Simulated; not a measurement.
MgO2H2 (P-3m1, No. 164) was calculated with G0W0@HSE06 (unnamed code hard PAW, contour deformation).

The same calculation (at the measured cell, 8.149 Å³/atom) with different numerical settings; throughout: k mesh 3×3×2:

```json
[
 {"run": "1", "response cutoff (eV)": "100", "empty bands": "170", "quasiparticle gap on the mesh (eV)": "7.868", "quasiparticle gap at Γ (eV)": "7.868", "rough time": "2 core-min"},
 {"run": "2", "response cutoff (eV)": "150", "empty bands": "312", "quasiparticle gap on the mesh (eV)": "8.067", "quasiparticle gap at Γ (eV)": "8.067", "rough time": "5 core-min"},
 {"run": "3", "response cutoff (eV)": "200", "empty bands": "481", "quasiparticle gap on the mesh (eV)": "8.182", "quasiparticle gap at Γ (eV)": "8.182", "rough time": "8 core-min"},
 {"run": "4", "response cutoff (eV)": "250", "empty bands": "672", "quasiparticle gap on the mesh (eV)": "8.250", "quasiparticle gap at Γ (eV)": "8.250", "rough time": "10 core-min"},
 {"run": "5", "response cutoff (eV)": "300", "empty bands": "883", "quasiparticle gap on the mesh (eV)": "8.292", "quasiparticle gap at Γ (eV)": "8.292", "rough time": "20 core-min"},
 {"run": "6", "response cutoff (eV)": "400", "empty bands": "1360", "quasiparticle gap on the mesh (eV)": "8.342", "quasiparticle gap at Γ (eV)": "8.342", "rough time": "50 core-min"},
 {"run": "7", "response cutoff (eV)": "500", "empty bands": "1900", "quasiparticle gap on the mesh (eV)": "8.366", "quasiparticle gap at Γ (eV)": "8.366", "rough time": "60 core-min"}
]
```

In the column quasiparticle gap on the mesh (eV) the first row differs from the last by -0.498 and the next to last by -0.024.

The last row is no converged limit: other settings stay fixed.

Note: GW on a hybrid start was not checked against another program.
